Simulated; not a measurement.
**Worked example: self-consistent single point of CdSe (P3m1, 4 atoms in the cell) in the unnamed code**

Computed with PBEsol, default PAW files made with PBE (plane waves; the unnamed code).

The input file:

Unnamed-code input:
```yaml
# CdSe
crystal:
  lattice:
    - [2.14355000, -3.71273800, 0.00000000]
    - [2.14355000, 3.71273800, 0.00000000]
    - [0.00000000, 0.00000000, 6.98897000]
  atoms:
    - { symbol: Cd, position: [0.66666700, 0.33333300, 0.50715400] }
    - { symbol: Cd, position: [0.33333300, 0.66666700, 0.00000000] }
    - { symbol: Se, position: [0.66666700, 0.33333300, 0.87600000] }
    - { symbol: Se, position: [0.33333300, 0.66666700, 0.37600000] }
basis:
  ecutwfc: 420.0 eV
kpoints:
  mp_grid:
    grid: [7, 7, 4]
hamiltonian:
  xc: pbesol
  pseudopotentials:
    kind: paw
scf:
  occupations:
    method: fermi_dirac
    width: 0.05 eV
output:
  forces: true
  eigenvalues: true
  stress: true
```

Output (repeated stretches shortened):

```
WARN the atoms were moved onto the symmetric positions of the space group found under crystal.symmetry.tolerance 1.0e-5 (fractional …
WARN dft: RAYON_NUM_THREADS=1 ignored (pool sized by the plan → 1); use --threads N
Pseudopotentials: kind: paw
Pseudopotential: Cd, paw, valence charge 20
Pseudopotential: Se, paw, valence charge 16
Crystal: 4 atoms, lattice volume = 111.243 Å³
Basis set: ecut = 420 eV, 2177 PW (Γ), exchange–correlation on 60×60×96 points (8 copies of the dense FFT grid, shifted against one another)
Bands: 44, of which v1, the nominal top of the filled ones, is band 36 counted from 1 (35 counted from 0)
Symmetry: 6 space group operations
Space group: P3m1 (ITA 156), of the structure as read, at distance tolerance 4.8e-5 Å
k-points: 28 of 196 (time reversal used)
PAW frozen core: Cd, regenerated for the run's functional, and the local potential with it
PAW frozen core: Se, regenerated for the run's functional, and the local potential with it
Initial density: superposition of atomic densities (neutral atoms: chi_scale 0, normalization atom), corrected by the library's trained network
Initial wavefunctions: pseudopotential atomic-orbital guess
Eigensolver: davidson
Functional: x = pbesol(κ = 0.804, μ = 0.12345679012345678), c = pbesol(β = 0.046)
SCF iter   1: F=—  HF=-27218.810495 eV  |F-HF|=—  |Δ(HF+E_count)|=         —  Δρ=4.19e-3  dr2=2.31e-2  ethr=1.77e-3  ⟨swp⟩=6.1  Hψ=4478  notcnv=0  defer=18
all-band conjugate gradients solve this SCF's bands
preconditioner: auto → Resta (q_TF=auto, 2.537 Å⁻¹)
SCF iter   2: F=—  HF=-27218.804641 eV  |F-HF|=—  |Δ(HF+E_count)|=   5.85e-3  Δρ=1.61e-3  dr2=4.39e-3  ethr=3.21e-5  ⟨swp⟩=2.1  Hψ=2077  notcnv=0  defer=73
SCF iter   3: F=—  HF=-27218.803864 eV  |F-HF|=—  |Δ(HF+E_count)|=   7.77e-4  Δρ=5.38e-4  dr2=4.79e-4  ethr=6.10e-6  ⟨swp⟩=2.0  Hψ=1522  notcnv=0  defer=73
SCF iter   4: F=—  HF=-27218.803988 eV  |F-HF|=—  |Δ(HF+E_count)|=   1.24e-4  Δρ=1.77e-4  dr2=4.98e-5  ethr=6.65e-7  ⟨swp⟩=2.0  Hψ=1654  notcnv=0  defer=73
SCF iter   5: F=—  HF=-27218.804044 eV  |F-HF|=—  |Δ(HF+E_count)|=   5.63e-5  Δρ=6.65e-5  dr2=5.79e-6  ethr=6.92e-8  ⟨swp⟩=2.0  Hψ=1935  notcnv=0  defer=73
SCF iter   6: F=—  HF=-27218.804049 eV  |F-HF|=—  |Δ(HF+E_count)|=   4.94e-6  Δρ=2.50e-5  dr2=7.58e-7  ethr=8.04e-9  ⟨swp⟩=2.0  Hψ=2103  notcnv=0  defer=73
SCF iter   7: F=-27218.804051 eV  HF=-27218.804051 eV  |F-HF|=1.20e-7  |Δ(HF+E_count)|=   1.53e-6  Δρ=5.30e-6  dr2=5.03e-8  ethr=1.39e-10  ⟨swp⟩=9.1  Hψ=5687  notcnv=0
SCF 1 converged in 7 iterations: F = -27218.804051 eV  dr2 = 5.03e-8
SCF converged after 7 iterations
Free energy (F): -27218.804051 eV
Harris-Foulkes:  -27218.804051 eV  (|F-HF|=1.20e-7)
Internal energy: -27218.804000 eV  (E = F + TS)
E sigma→0 (E₀):  -27218.804025 eV
Entropy (-TS):   -0.000051 eV (-0.013 meV/atom)
Fermi energy:    7.824498 eV
--- Per-component energies (eV) ---
  E_band       = -1779.663142
  E_kinetic    = 1247.682825
  E_local      = -12730.520694  (includes V_loc(G=0)·N_el)
  E_nonlocal   = -1112.206728
  E_hartree    = 6048.533375
  E_xc         = -557.411330
  E_vxc        = -638.063278  (∫ρ·V_xc dr)
  E_paw        = -11763.535160  (= ΣΔE_a)
  E_vpaw       = -643.625988  (= ΣTr[D̂ρ^β])
  E_aug_tail   = -0.001138  (compensation charges beyond the density's cutoff)
  E_ewald      = -8354.045972
  E_core_change = 2.700820  (= ΣΔE_core)
  E_smearing   = -0.000051  (= −TS)
  E_closure    = 0.000000  (closes the sum)
  Σ components = -27218.804051   (vs F -27218.804051, Δ=0.00e0)
--- Forces (eV/Å), atoms counted from 1 ---
  atom   1  Cd    -0.00000000     0.00000000    -0.33209617
  atom   2  Cd     0.00000000    -0.00000000     0.06836219
  atom   3  Se     0.00000000     0.00000000     0.20651062
  atom   4  Se     0.00000000    -0.00000000     0.05726856
  max |Σ_I F_I| component: 4.52e-5 eV/Å
--- Stress (GPa, compression-positive) ---
        0.331091       0.000000       0.000000
        0.000000       0.331091      -0.000000
        0.000000       0.000000       1.248649
  P = ⅓ Tr σ = 0.6369 GPa (6.369 kbar)
  The stress holds the Pulay correction. Without it, at fixed plane waves, as pw.x and ABINIT print it: P = 0.6116 GPa
--- Band table (eV; the first three rows and the last of 28) ---
  k-point 0: bands = ["-94.0525", "-93.9887", "-55.1534", "-55.1534", "-55.1504", "-55.0910", "-55.0872", "-55.0872", "-39.2971", "-39.2944", "-39.2944", "-39.2907", "-39.2907", "-39.1768", "-39.1732", "-39.1732", "-39.1677", "-39.1677", "-5.2026", [...]
  k-point 1: bands = ["-94.0525", "-93.9887", "-55.1534", "-55.1534", "-55.1504", "-55.0910", "-55.0872", "-55.0872", "-39.2971", "-39.2944", "-39.2944", "-39.2907", "-39.2907", "-39.1768", "-39.1732", "-39.1732", "-39.1677", "-39.1677", "-5.1507", [...]
  k-point 2: bands = ["-94.0525", "-93.9887", "-55.1534", "-55.1534", "-55.1504", "-55.0910", "-55.0872", "-55.0872", "-39.2971", "-39.2944", "-39.2944", "-39.2907", "-39.2907", "-39.1768", "-39.1732", "-39.1732", "-39.1677", "-39.1677", "-5.0727", [...]
  k-point 27: bands = ["-94.0525", "-93.9886", "-55.1536", "-55.1535", "-55.1504", "-55.0909", "-55.0874", "-55.0874", "-39.2970", "-39.2945", "-39.2944", "-39.2907", "-39.2907", "-39.1768", "-39.1733", "-39.1732", "-39.1677", "-39.1677", "-4.7933", [...]
```

The run converged in 7 iterations.

The starting cell has typed, rounded lattice constants, without a prior relaxation at this level. Its lattice was rescaled by up to half a per cent. One atom was moved a little off its site on purpose. The unnamed code's pressure includes its estimate of the finite-basis (Pulay) stress.
